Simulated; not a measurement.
ZrAl₃ (I4/mmm, No. 139) was calculated with r²SCAN (plane waves, PAW).

From the output:

```
Relaxation: its limit of steps is 80 (relax.max_steps)
Crystal: 8 atoms, lattice volume = 140.610 Å³
Basis set: ecut = 560 eV, 4209 PW (Γ), FFT grids on a1+a3, a2+a3, a3, exchange–correlation on 96×96×216 points (27 copies of the dense FFT grid, shifted against one another)
Bands: 29, of which v1, the nominal top of the filled ones, is band 21 counted from 1 (20 counted from 0)
Symmetry: 16 space group operations
Space group: I4/mmm (ITA 139), of the structure as read, at distance tolerance 5.2e-5 Å
k-points: 641 of 8000
Functional: x = r2scan, c = r2scan; τ floored in thin density (d = 2e-4 eV/Å³)
SCF iter   1: F=—  HF=-11636.608556 eV  |F-HF|=—  |Δ(HF+E_count)|=         —  Δρ=4.60e-3  dr2=2.78e-2  dr2_τ=4.26e-2
SCF iter   2: F=—  HF=-11636.733219 eV  |F-HF|=—  |Δ(HF+E_count)|=   1.25e-1  Δρ=3.18e-3  dr2=1.41e-2  dr2_τ=2.88e-4
  ...
SCF 1 converged in 7 iterations: F = -11636.731536 eV  dr2 = 1.44e-8
Crystal: 8 atoms, lattice volume = 140.610 Å³
Initial density: handed on by an earlier stage of this run
SCF 2 converged in 6 iterations: F = -11636.731063 eV  dr2 = 9.27e-9
Crystal: 8 atoms, lattice volume = 140.610 Å³
SCF 3 converged in 9 iterations: F = -11636.731637 eV  dr2 = 7.38e-13
Crystal: 8 atoms, lattice volume = 140.610 Å³
SCF 4 converged in 4 iterations: F = -11636.731641 eV  dr2 = 9.80e-10
Crystal: 8 atoms, lattice volume = 140.610 Å³
SCF iter   4: F=—  HF=-11636.731641 eV  |F-HF|=—  |Δ(HF+E_count)|=  7.09e-11  Δρ=1.47e-7  dr2=1.42e-11  dr2_τ=3.06e-12
SCF iter   5: F=-11636.731641 eV  HF=-11636.731641 eV  |F-HF|=7.28e-12  |Δ(HF+E_count)|=  2.55e-11  Δρ=2.55e-8  dr2=1.45e-12  dr2_τ=1.26e-13
SCF 5 converged in 5 iterations: F = -11636.731641 eV  dr2 = 1.45e-12
SCF converged after 5 iterations
Free energy (F): -11636.731641 eV
Internal energy: -11636.715435 eV  (E = F + TS)
E sigma→0 (E₀):  -11636.723538 eV
Fermi energy:    10.204722 eV
--- Forces (eV/Å), atoms counted from 1 ---
  atom   1  Zr     0.00000000     0.00000000     0.00193443
  atom   2  Zr     0.00000000    -0.00000000    -0.00193443
  atom   3  Al     0.00000000     0.00000000    -0.00000000
  atom   4  Al     0.00000000     0.00000000    -0.00000000
  atom   5  Al     0.00000000    -0.00000000     0.00000000
  atom   6  Al     0.00000000    -0.00000000     0.00000000
  atom   7  Al     0.00000000     0.00000000     0.00040165
  atom   8  Al     0.00000000     0.00000000    -0.00040165
--- Stress (GPa, compression-positive) ---
       -2.101305      -0.000000       0.000000
       -0.000000      -2.101305       0.000000
       -0.000000      -0.000000      -2.092599
  P = ⅓ Tr σ = -2.0984 GPa (-20.984 kbar)
```

Task: Write an input file that could have produced this run (the log leaves some choices open).

Result: One answer among several that fit: 
Input:
```yaml
crystal:
  lattice:
    - [-2.0137278815, 2.0137278815, 8.6687395667]
    - [2.0137278815, -2.0137278815, 8.6687395667]
    - [2.0137278815, 2.0137278815, -8.6687395667]
  atoms:
    - { symbol: Zr, position: [0.1187242529, 0.1187242529, 0.0] }
    - { symbol: Zr, position: [0.8812757471, 0.8812757471, 0.0] }
    - { symbol: Al, position: [0.5, 0.0, 0.5] }
    - { symbol: Al, position: [0.0, 0.5, 0.5] }
    - { symbol: Al, position: [0.75, 0.25, 0.5] }
    - { symbol: Al, position: [0.25, 0.75, 0.5] }
    - { symbol: Al, position: [0.3744854976, 0.3744854976, 0.0] }
    - { symbol: Al, position: [0.6255145024, 0.6255145024, 0.0] }
basis:
  ecutwfc: 560
  ecutrho_ratio: 4
  xc_grid: 3
kpoints:
  mp_grid: { grid: [20, 20, 20] }
hamiltonian:
  xc: r2scan
  dispersion: none
  pseudopotentials: { kind: paw }
scf:
  occupations: { method: fermi_dirac, width: 0.05 }
output:
  forces: true
  stress: true
  eigenvalues: true
relax:
  f_tol: 0.004
  escape_saddle: false
  max_steps: 80
  cell: { stress_tol: 0.02, fix: [volume] }
```

The cell is one volume of an energy–volume scan, off the minimum.

The PAW data were made under PBE.

The program is a quantum-chemistry and plane-wave code.
